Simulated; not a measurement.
Step 2 of the relaxation of Mo on the Al site in fcc Al, charge 0: positions (Å) and forces (eV/Å). Computed with PBE, PAW (plane waves to 420 eV). 4×4×4 shifted k-points, no spin polarisation. The relaxation began from host sites. No random moves were made, so the site's symmetry is held.

```
108
Lattice="12.1259 0.0000 0.0000 0.0000 12.1259 0.0000 0.0000 0.0000 12.1259" Properties=species:S:1:pos:R:3:forces:R:3 pbc="T T T"
Mo     0.0000     0.0000     0.0000    0.0000    0.0000    0.0000
Al     0.0000     1.9506     1.9506    0.0000    0.1845    0.1845
Al     1.9506     0.0000     1.9506    0.1845    0.0000    0.1845
Al     1.9506     1.9506     0.0000    0.1845    0.1845    0.0000
Al     0.0000     0.0000     4.0548    0.0000    0.0000    0.0442
Al     0.0000     2.0096     6.0629    0.0000    0.0438    0.0000
Al     2.0096     0.0000     6.0629    0.0438    0.0000    0.0000
Al     1.9916     1.9916     4.0136    0.0150    0.0150   -0.0137
Al     0.0000     0.0000     8.0711    0.0000    0.0000   -0.0442
Al     0.0000     1.9506    10.1753    0.0000    0.1845   -0.1845
Al     1.9506     0.0000    10.1753    0.1845    0.0000   -0.1845
Al     1.9916     1.9916     8.1123    0.0150    0.0150    0.0137
Al     0.0000     4.0548     0.0000    0.0000    0.0442    0.0000
Al     0.0000     6.0629     2.0096    0.0000    0.0000    0.0438
Al     1.9916     4.0136     1.9916    0.0150   -0.0137    0.0150
Al     2.0096     6.0629     0.0000    0.0438    0.0000    0.0000
Al     0.0000     4.0282     4.0282    0.0000    0.0282    0.0282
Al     0.0000     6.0629     6.0629    0.0000    0.0000    0.0000
Al     2.0184     4.0318     6.0629    0.0169    0.0125    0.0000
Al     2.0184     6.0629     4.0318    0.0169    0.0000    0.0125
Al     0.0000     4.0282     8.0977    0.0000    0.0282   -0.0282
Al     0.0000     6.0629    10.1162    0.0000    0.0000   -0.0438
Al     1.9916     4.0136    10.1343    0.0150   -0.0137   -0.0150
Al     2.0184     6.0629     8.0941    0.0169    0.0000   -0.0125
Al     0.0000     8.0711     0.0000    0.0000   -0.0442    0.0000
Al     0.0000    10.1753     1.9506    0.0000   -0.1845    0.1845
Al     1.9916     8.1123     1.9916    0.0150    0.0137    0.0150
Al     1.9506    10.1753     0.0000    0.1845   -0.1845    0.0000
Al     0.0000     8.0977     4.0282    0.0000   -0.0282    0.0282
Al     0.0000    10.1162     6.0629    0.0000   -0.0438    0.0000
Al     2.0184     8.0941     6.0629    0.0169   -0.0125    0.0000
Al     1.9916    10.1343     4.0136    0.0150   -0.0150   -0.0137
Al     0.0000     8.0977     8.0977    0.0000   -0.0282   -0.0282
Al     0.0000    10.1753    10.1753    0.0000   -0.1845   -0.1845
Al     1.9916     8.1123    10.1343    0.0150    0.0137   -0.0150
Al     1.9916    10.1343     8.1123    0.0150   -0.0150    0.0137
Al     4.0548     0.0000     0.0000    0.0442    0.0000    0.0000
Al     4.0136     1.9916     1.9916   -0.0137    0.0150    0.0150
Al     6.0629     0.0000     2.0096    0.0000    0.0000    0.0438
Al     6.0629     2.0096     0.0000    0.0000    0.0438    0.0000
Al     4.0282     0.0000     4.0282    0.0282    0.0000    0.0282
Al     4.0318     2.0184     6.0629    0.0125    0.0169    0.0000
Al     6.0629     0.0000     6.0629    0.0000    0.0000    0.0000
Al     6.0629     2.0184     4.0318    0.0000    0.0169    0.0125
Al     4.0282     0.0000     8.0977    0.0282    0.0000   -0.0282
Al     4.0136     1.9916    10.1343   -0.0137    0.0150   -0.0150
Al     6.0629     0.0000    10.1162    0.0000    0.0000   -0.0438
Al     6.0629     2.0184     8.0941    0.0000    0.0169   -0.0125
Al     4.0282     4.0282     0.0000    0.0282    0.0282    0.0000
Al     4.0318     6.0629     2.0184    0.0125    0.0000    0.0169
Al     6.0629     4.0318     2.0184    0.0000    0.0125    0.0169
Al     6.0629     6.0629     0.0000    0.0000    0.0000    0.0000
Al     4.0221     4.0221     4.0221   -0.0049   -0.0049   -0.0049
Al     4.0285     6.0629     6.0629    0.0342    0.0000    0.0000
Al     6.0629     4.0285     6.0629    0.0000    0.0342    0.0000
Al     6.0629     6.0629     4.0285    0.0000    0.0000    0.0342
Al     4.0221     4.0221     8.1038   -0.0049   -0.0049    0.0049
Al     4.0318     6.0629    10.1075    0.0125    0.0000   -0.0169
Al     6.0629     4.0318    10.1075    0.0000    0.0125   -0.0169
Al     6.0629     6.0629     8.0974    0.0000    0.0000   -0.0342
Al     4.0282     8.0977     0.0000    0.0282   -0.0282    0.0000
Al     4.0136    10.1343     1.9916   -0.0137   -0.0150    0.0150
Al     6.0629     8.0941     2.0184    0.0000   -0.0125    0.0169
Al     6.0629    10.1162     0.0000    0.0000   -0.0438    0.0000
Al     4.0221     8.1038     4.0221   -0.0049    0.0049   -0.0049
Al     4.0318    10.1075     6.0629    0.0125   -0.0169    0.0000
Al     6.0629     8.0974     6.0629    0.0000   -0.0342    0.0000
Al     6.0629    10.1075     4.0318    0.0000   -0.0169    0.0125
Al     4.0221     8.1038     8.1038   -0.0049    0.0049    0.0049
Al     4.0136    10.1343    10.1343   -0.0137   -0.0150   -0.0150
Al     6.0629     8.0941    10.1075    0.0000   -0.0125   -0.0169
Al     6.0629    10.1075     8.0941    0.0000   -0.0169   -0.0125
Al     8.0711     0.0000     0.0000   -0.0442    0.0000    0.0000
Al     8.1123     1.9916     1.9916    0.0137    0.0150    0.0150
Al    10.1753     0.0000     1.9506   -0.1845    0.0000    0.1845
Al    10.1753     1.9506     0.0000   -0.1845    0.1845    0.0000
Al     8.0977     0.0000     4.0282   -0.0282    0.0000    0.0282
Al     8.0941     2.0184     6.0629   -0.0125    0.0169    0.0000
Al    10.1162     0.0000     6.0629   -0.0438    0.0000    0.0000
Al    10.1343     1.9916     4.0136   -0.0150    0.0150   -0.0137
Al     8.0977     0.0000     8.0977   -0.0282    0.0000   -0.0282
Al     8.1123     1.9916    10.1343    0.0137    0.0150   -0.0150
Al    10.1753     0.0000    10.1753   -0.1845    0.0000   -0.1845
Al    10.1343     1.9916     8.1123   -0.0150    0.0150    0.0137
Al     8.0977     4.0282     0.0000   -0.0282    0.0282    0.0000
Al     8.0941     6.0629     2.0184   -0.0125    0.0000    0.0169
Al    10.1343     4.0136     1.9916   -0.0150   -0.0137    0.0150
Al    10.1162     6.0629     0.0000   -0.0438    0.0000    0.0000
Al     8.1038     4.0221     4.0221    0.0049   -0.0049   -0.0049
Al     8.0974     6.0629     6.0629   -0.0342    0.0000    0.0000
Al    10.1075     4.0318     6.0629   -0.0169    0.0125    0.0000
Al    10.1075     6.0629     4.0318   -0.0169    0.0000    0.0125
Al     8.1038     4.0221     8.1038    0.0049   -0.0049    0.0049
Al     8.0941     6.0629    10.1075   -0.0125    0.0000   -0.0169
Al    10.1343     4.0136    10.1343   -0.0150   -0.0137   -0.0150
Al    10.1075     6.0629     8.0941   -0.0169    0.0000   -0.0125
Al     8.0977     8.0977     0.0000   -0.0282   -0.0282    0.0000
Al     8.1123    10.1343     1.9916    0.0137   -0.0150    0.0150
Al    10.1343     8.1123     1.9916   -0.0150    0.0137    0.0150
Al    10.1753    10.1753     0.0000   -0.1845   -0.1845    0.0000
Al     8.1038     8.1038     4.0221    0.0049    0.0049   -0.0049
Al     8.0941    10.1075     6.0629   -0.0125   -0.0169    0.0000
Al    10.1075     8.0941     6.0629   -0.0169   -0.0125    0.0000
Al    10.1343    10.1343     4.0136   -0.0150   -0.0150   -0.0137
Al     8.1038     8.1038     8.1038    0.0049    0.0049    0.0049
Al     8.1123    10.1343    10.1343    0.0137   -0.0150   -0.0150
Al    10.1343     8.1123    10.1343   -0.0150    0.0137   -0.0150
Al    10.1343    10.1343     8.1123   -0.0150   -0.0150    0.0137
```

The cell's energy here lies 0.064 eV above the relaxed end, reached after 4 steps.
